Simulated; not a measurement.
Consider a 64-atom cell of (Al,Mg,Ti)N started in the wurtzite structure, site fractions Al 0.875, Mg 0.062, Ti 0.062, short-range order -0.01 in the first shell of the mixed sites (0 is random, a negative value favours unlike neighbours), space group P1 at the end. Its start:

```xyz
64
Lattice="1.5763 -8.1902 -5.0394 -1.5744 8.1905 -5.0393 7.8790 2.7306 5.0378" Properties=species:S:1:pos:R:3 pbc="T T T"
Al     3.1537    -1.8381    -2.5295
Ti     1.5708     0.9115    -2.5303
Al     1.5758     0.8708    -7.5455
Al     4.7358     6.3647    -2.5128
Al     4.7880     0.8840    -2.5438
Al     4.7531     0.8643     2.5235
Al     3.1580     3.6896    -2.5578
Mg     4.7138    -4.5277    -2.5018
Al     1.5787     6.3735    -2.5217
Al     1.5537    -4.5052    -2.5146
Al     7.8543     0.8903     2.5127
Al     6.2897     3.6306    -2.5143
Al     6.2813     3.6513     2.5351
Al     6.3331    -1.8254    -2.5398
Al    -0.0166     3.6795    -2.5037
Al     7.8793     0.9131    -2.5157
Al     1.5655    -0.9617     0.0132
Al     1.5259    -6.3454    -5.0083
Mg    -0.0063     1.8336    -5.0815
Al     4.7369    -0.9187    -5.0497
Ti     3.1769     1.8125    -0.0181
Al     3.1884     1.8169    -5.0508
Al     3.1098    -3.6157    -5.0310
Al     1.5625     4.5533    -5.0353
Al     1.6080    -0.9220    -5.0807
Al     6.3033     7.3066    -0.0103
Al     6.3087     1.8299    -5.0455
Al     4.7525     4.5664    -0.0021
Al     6.2895    -3.6376     0.0178
Al     4.7438    -0.9579     0.0000
Al     7.8598    -0.9053     0.0000
Al     6.3215     1.8283    -0.0046
N      3.1560    -1.7922    -0.6116
N      1.5333     0.8844    -0.5669
N      1.7055     0.8437    -5.6621
N      4.7281     6.3873    -0.6136
N      4.7640     0.8587    -0.6230
N      4.7617     0.9023    -5.6472
N      3.1258     3.6682    -0.6129
N      3.1510     3.6386    -5.4691
N      3.1732    -1.8250    -5.6636
N     -0.0142     3.7915    -5.6785
N      6.2927     9.1293    -0.6244
N      6.1858     3.5571    -0.6563
N      7.8690    -4.5488    -0.5817
N      6.3073    -1.8257    -0.6182
N      1.5527    -4.5480    -5.6371
N      7.8879     0.9098    -0.6043
N      1.5569    -0.9246    -3.1397
N      0.0121     1.8331    -2.9724
N      0.0032     1.8227    -8.1382
N      3.1597     7.2540    -3.1345
N      3.2040     1.8291    -3.0858
N      4.7449    -6.5124    -3.1920
N      1.5626     4.5594    -3.0998
N      3.0349    -3.5698    -3.1790
N      1.5711    -0.9362    -8.1704
N      7.8372    -0.8990     1.8948
N      6.2998     1.8198     1.9144
N      4.7364     4.5648    -3.1125
N      6.4118    -3.5774    -3.1678
N      4.7277    -0.9121    -3.1340
N      7.8821    -0.8796    -3.1269
N      6.3167     1.8127    -3.1412
```

These are PBE (plane waves to 420 eV, PAW) values and carry that method's errors. No spin–orbit coupling; the runs are not spin-polarised; PBE gaps are too small against experiment. Its k-point mesh 3×3×3, Fermi–Dirac width 0.01 eV.

Problem. Predict the alloy's volume, bond lengths and gap.

Solution. 
- volume per atom = 10.88 Å³
- Al–N bonds = 1.910 Å on average, from 1.854 to 1.994 (112)
- N–Ti bonds = 1.931 Å on average, from 1.864 to 1.979 (8)
- Mg–N bonds = 2.061 Å on average, from 2.029 to 2.119 (8)
- PBE gap over the mesh and listed points off it = 2.77 eV
